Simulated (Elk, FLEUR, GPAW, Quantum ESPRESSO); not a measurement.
**One structure in several programs: MgSe (Fm-3m, 2 atoms in the cell)**

Self-consistent single point.

```yaml
crystal:
  lattice:
    - [0.00000, 2.70256, 2.70256]
    - [2.70256, 0.00000, 2.70256]
    - [2.70256, 2.70256, 0.00000]
  atoms:
    - { symbol: Mg, position: [0.00000, 0.00000, 0.00000] }
    - { symbol: Se, position: [0.50000, 0.50000, 0.50000] }
```

All programs got the same cell and k-point mesh (9 × 9 × 9, with Γ). Occupations are fixed in Quantum ESPRESSO and GPAW, and smeared by only 0.0001 Ha in Elk and FLEUR; potentials, basis and cutoffs are each program's usual ones.

| code | model | gap on the mesh (eV) | cutoff |
|---|---|---|---|
| Elk | PBE, all-electron FP-LAPW, Elk's shipped species files, APW+lo basis with extra local orbitals | 1.808 | rgkmax 7.5 |
| FLEUR | PBE, all-electron FLAPW (FLEUR), scalar-relativistic valence | 2.212 | Kmax 4.3 1/bohr |
| Quantum ESPRESSO | PBE, PseudoDojo standard norm-conserving (PBE) pseudopotentials | 1.988 | 90 Ry |
| GPAW | PBE, GPAW PAW datasets PBE (gpaw-data 1.0.1) | 1.994 | 850 eV |

Gaps are read on the mesh. It has no point at X, and GPAW's lowest empty state lies at the mesh point next to X, so the gap of the full bands can be smaller.

The spread over the programs that give each value: gap on the mesh within 0.404 eV.

The starting cell comes from a database of computed structures (which also holds hypothetical and non-ambient phases and stackings), without a prior relaxation at this level. Its lattice was rescaled by a random factor within 2.5 % of one. On Elk's run: Values depend on the basis (sphere radii, cutoffs, local orbitals), which need not be converged.

Q: Why do the programs differ, and what cannot be compared?

A: Differences of this kind can come from the potentials, where these differ, and from what each basis and cutoff leave unconverged. The valence holds different numbers of electrons (FLEUR 26, Quantum ESPRESSO 26, GPAW 16). The zero of total energies and Fermi levels follows the potentials and each program's conventions, so they are not compared here. Elk and FLEUR treat all electrons, but the usual bases taken here (sphere radii, linearisation, local orbitals, empty states) were not tested for convergence, so the values are no reference for the others. In the gap, Elk (by 0.183) and FLEUR (by 0.221) lie more than 0.12 eV from the median of the plane-wave programs.

Left out of this page: ABINIT (with a known weakness of the program); CP2K and SIESTA (unsound by tests on forces, stress, charge or solver warnings).
